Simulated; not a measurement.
Some atoms of an NVE trajectory of SiC (zinc blende; 3C polytype), cell Si32C32, started from the crystal [in the run: it stayed crystalline; mean temperature 2171 K (target 2250 K); density 3.04 g/cm³, volume +6 % from the start crystal's; mean pressure -0.5 GPa against a target of 0]; time step 1.0 fs, velocity Verlet. Computed with PBE (plane waves, PAW). On the run's last frame a denser k-mesh moved the forces by 0.083 eV/Å rms, the static pressure by 0.02 GPa and the free energy by -59 meV/atom, which is about how far such values are converged.

| atom | mass (u) | x y z (Å) | v (Å/fs) | F (eV/Å) |
|---|---|---|---|---|
| C1 | 12.011 | 1.17252 1.22520 3.79699 | 0.005890 -0.002416 0.004857 | 1.0167 0.2619 -1.0924 |
| C9 | 12.011 | 1.31517 1.39731 8.13629 | -0.007864 -0.007362 -0.009196 | 0.3977 -2.3483 0.3219 |
| Si14 | 28.085 | 0.25995 2.25448 7.02278 | 0.005879 0.006549 -0.008172 | -2.7318 1.9924 -1.8084 |
| C35 | 12.011 | 8.02645 1.02778 1.52174 | 0.016308 -0.006138 0.026854 | -2.6985 3.1744 0.8927 |
| C49 | 12.011 | 5.63864 5.77254 3.71382 | 0.001789 0.005116 -0.013778 | -1.0656 -2.7674 0.7717 |
| Si54 | 28.085 | 4.58849 6.72012 2.58915 | 0.006116 -0.001934 -0.004340 | -0.8063 1.4172 -1.0701 |
| Si55 | 28.085 | 6.62859 4.51186 2.68130 | 0.011784 -0.002483 0.010472 | -1.0527 -2.5939 3.3181 |
| Si61 | 28.085 | 4.45109 4.64074 4.85783 | -0.016257 0.003279 -0.018226 | 1.6924 -0.3748 0.1316 |

Q: Give their positions one step later.

A: x' = x + vΔt + FΔt²/(2m), with 1 eV/(Å·u) = 0.0096485 Å/fs².
| atom | x' y' z' (Å) |
|---|---|
| C1 | 1.17882 1.22289 3.80140 |
| C9 | 1.30746 1.38901 8.12722 |
| Si14 | 0.26536 2.26137 7.01430 |
| C35 | 8.04168 1.02292 1.54895 |
| C49 | 5.64000 5.77654 3.70035 |
| Si54 | 4.59447 6.71843 2.58463 |
| Si55 | 6.64019 4.50893 2.69235 |
| Si61 | 4.43512 4.64395 4.83962 |
